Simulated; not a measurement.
Si (diamond structure, strained to I4_1/amd), r2SCAN with spin-orbit coupling, rigid bands: Condition of this run: biaxial stress in (001) of -3.6 GPa (compression positive) (the target of the relaxation). band gap 0.35 eV, N_c = 9.99e18 cm⁻³ and N_v = 3.14e18 cm⁻³ at 300 K, conductivity masses along z (a = (0.00, 2.78, 2.67) Å; b = (2.78, 0.00, 2.67) Å; c = (2.78, 2.78, 0.00) Å) of 0.912 mₑ (electrons) and 0.250 mₑ (holes). Take k_BT = 0.02585 eV.

Question: Find the intrinsic carrier density and the intrinsic Fermi level.

Answer: n_i = √(N_c N_v) exp(−E_g/2k_BT) = 5.60e18 × exp(−6.77) = 6.4e15 cm⁻³. The level lies (k_BT/2) ln(N_v/N_c) = -15 meV from mid-gap (positive towards the conduction band). Each 0.1 eV added to the gap lowers n_i by a factor of 6.9.

Question: What thermal injection velocity √(2k_BT/πm) limits a ballistic channel along the direction named?

Answer: 5.63e6 cm/s for electrons and 1.08e7 cm/s for holes, a ratio of √(m_h/m_e) = 0.524, for dilute carriers.

Question: What built-in voltage has an abrupt junction with N_A = 1e16 and N_D = 1e17 cm⁻³, all dopants ionised and majority carriers set equal to the dopants?

Answer: V_bi = E_g/e − (k_BT/e) ln(N_c N_v/(N_A N_D)) = 0.35 − 0.02585 × 10.35 = 0.08 V. This is rough here, as n_i is close to N_A: thermally excited carriers add to the holes on the p side. Only where n_i lies far below both dopings does V_bi follow the gap one for one.

Rigid, parabolic bands with the computed gap; masses take one relaxation time for all states. Geometry: cell and atoms relaxed with PBEsol.
